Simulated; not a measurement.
Unnamed-code run on Co2Ge (Pnma, 12 atoms in the cell): self-consistent single point.

Method: LDA (PW92), default PAW files made with PBE (plane waves; the unnamed code).

```
Co2Ge
1.0
    4.98848     0.00000     0.00000
    0.00000     3.81633     0.00000
    0.00000     0.00000     7.14423
Co Ge
8 4
Direct
  0.32576   0.25000   0.93750
  0.67424   0.75000   0.06250
  0.17424   0.75000   0.43750
  0.82576   0.25000   0.56250
  0.96247   0.25000   0.22356
  0.03753   0.75000   0.77644
  0.53753   0.75000   0.72356
  0.46247   0.25000   0.27644
  0.29635   0.25000   0.60505
  0.70365   0.75000   0.39495
  0.20365   0.75000   0.10505
  0.79635   0.25000   0.89495
```
Moments meant for the start (each program seeds them in its own way; μB, in the order of the atoms Co Co Co Co Co Co Co Co Ge Ge Ge Ge): 3.0 3.0 3.0 3.0 3.0 3.0 3.0 3.0 0.0 0.0 0.0 0.0.

Reference input (self-consistent single point, DFT, LDA (PW92), plane waves, default PAW files made with PBE): basis.ecutwfc = 30.9 Ry; kpoints.mp_grid.grid = 6 7 4; kpoints.mp_grid.shift = 0.5 0.5 0.5; hamiltonian.xc = lda; hamiltonian.pseudopotentials = {kind: paw} (the program's default PAW files); magnetization.spin_polarized = true; scf.occupations.method = cold; scf.occupations.width = 0.01 Ry. This run's input differs from it in these lines:

```diff
@@ -22,3 +22,3 @@
   mp_grid:
-    grid: [6, 7, 4]
+    grid: [4, 5, 3]
     shift: [0.5, 0.5, 0.5]
```

Log, with long lists cut:

```
SCF iter   1: F=—  HF=-57363.821185 eV  |F-HF|=—  |Δ(HF+E_count)|=         —  Δρ=2.59e-1 (↑2.59e-1 ↓1.67e-1)  dr2=7.81e0  dr2_m=5.59e1  M=7.203 μB ∫|m|=8.208 μB  β_m=0.30  ethr=3.10e-3  ⟨swp⟩=5.1  Hψ=10180  notcnv=0  defer=39
Mixer restart at iter 1: flushing history
all-band conjugate gradients solve this SCF's bands
preconditioner: auto → Kerker (q_TF=auto, 2.890 Å⁻¹)
   [... lines left out ...]
SCF iter  22: F=—  HF=-57367.687057 eV  |F-HF|=—  |Δ(HF+E_count)|=   5.05e-7  S|Δr|=    0.00e0  Δρ=9.11e-6 (↑5.30e-6 ↓9.11e-6)  dr2=2.33e-7  dr2_m=7.52e-9  M=3.028 μB ∫|m|=3.550 μB  β_m=0.80  ethr=5.90e-10  ⟨swp⟩=2.0  Hψ=3471  notcnv=0  defer=466
SCF iter  23: F=-57367.687057 eV  HF=-57367.687057 eV  |F-HF|=2.58e-9  |Δ(HF+E_count)|=   8.36e-9  S|Δr|=    0.00e0  Δρ=8.04e-7 (↑5.38e-7 ↓8.04e-7)  dr2=1.45e-9  dr2_m=1.72e-10  M=3.028 μB ∫|m|=3.550 μB  ethr=5.21e-11  ⟨swp⟩=7.7  Hψ=13660  notcnv=0
SCF 1 converged in 23 iterations: F = -57367.687057 eV  dr2 = 1.45e-9
Stability not checked (fill_not_monotonic)
Magnetization: 3.0285 μB (97.5142 up, 94.4858 down)
Absolute magnetization: 3.5510 μB (∫|ρ↑−ρ↓|, with the PAW one-centre terms)
Spin contamination: 0.0391 ħ² per cell (⟨S²⟩ above its minimum at these occupations)
Per-site moments (μB) at R_I (Å): [(0.31310597932881784, 0.9625487427745999), (0.31310597932881773, 0.9625487427745999), (0.3131059793288177, 0.9625487427746001), (0.31310597932881784, 0.9625487427746001), (0.5035953882776582, 0.9938967286426341), [...]
Free energy (F): -57367.687057 eV
Internal energy: -57367.702334 eV  (E = F + TS)
   [... lines left out ...]
Fermi energy:    18.056212 eV
   [... lines left out ...]
  atom  12  Ge     0.05040544     0.00000000    -0.07665880
--- Stress (GPa, compression-positive) ---
      -10.503797       0.000000       0.000000
        0.000000     -13.124860       0.000000
        0.000000       0.000000     -10.888848
  P = ⅓ Tr σ = -11.5058 GPa (-115.058 kbar)
  The stress holds the Pulay correction. Without it, at fixed plane waves, as pw.x and ABINIT print it: P = -11.6875 GPa
```

The run converged in 23 iterations. Against the reference run the free energy hardly moves (within 1 meV/atom), the pressure moves little (-11.43 to -11.51 GPa), the largest force goes from 0.255 to 0.266 eV/Å and the size of the net moment hardly changes (0.27 to 0.25 μB/atom).

The starting cell comes from a database of computed structures (which also holds hypothetical and non-ambient phases and stackings), without a prior relaxation at this level. The moments shrank to a small part of their start, a low-spin state that need not be the lowest. The unnamed code's pressure includes its estimate of the finite-basis (Pulay) stress.

Cost on one core of a shared machine: roughly 50 s.

Keys are those of the unnamed code.
